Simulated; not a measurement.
System: ZnSnP2 (I-42d, No. 122, 8 atoms in the cell; start mp-4175). Method: PBE-D3(BJ) (plane waves, PAW).

Run with plane-wave cutoff 500 eV, 10×10×10 k mesh, Fermi–Dirac smearing 0.05 eV, scalar-relativistic PAW data made under PBE.

Cell (relaxed at this level):

```cif
data_P8Sn4Zn4
_chemical_formula_sum 'Zn4 Sn4 P8'
_space_group_name_H-M_alt 'I-42d'
_space_group_IT_number 122
_space_group_name_Hall 'I -4 2bw'
_cell_length_a 5.62889
_cell_length_b 5.62889
_cell_length_c 11.29737
_cell_angle_alpha 90.000
_cell_angle_beta 90.000
_cell_angle_gamma 90.000
loop_
_atom_site_label
_atom_site_type_symbol
_atom_site_symmetry_multiplicity
_atom_site_Wyckoff_symbol
_atom_site_fract_x
_atom_site_fract_y
_atom_site_fract_z
_atom_site_occupancy
Zn1 Zn 4 a 0.00000 0.00000 0.00000 1
Sn1 Sn 4 b 0.00000 0.00000 0.50000 1
P1 P 8 d 0.22626 0.25000 0.12500 1
```
(The calculation used a cell of 8 atoms; values per cell refer to that cell.)

Q: Give the computed band gap.

A: 
- band gap: 0.86 eV (on the SCF k mesh)

Note: the relaxation could not lower the start's symmetry, so the cell can be a saddle point above a distorted one.

Spin–orbit coupling is not included.

A start named mp-… is a Materials Project structure, which need not be a measured phase.
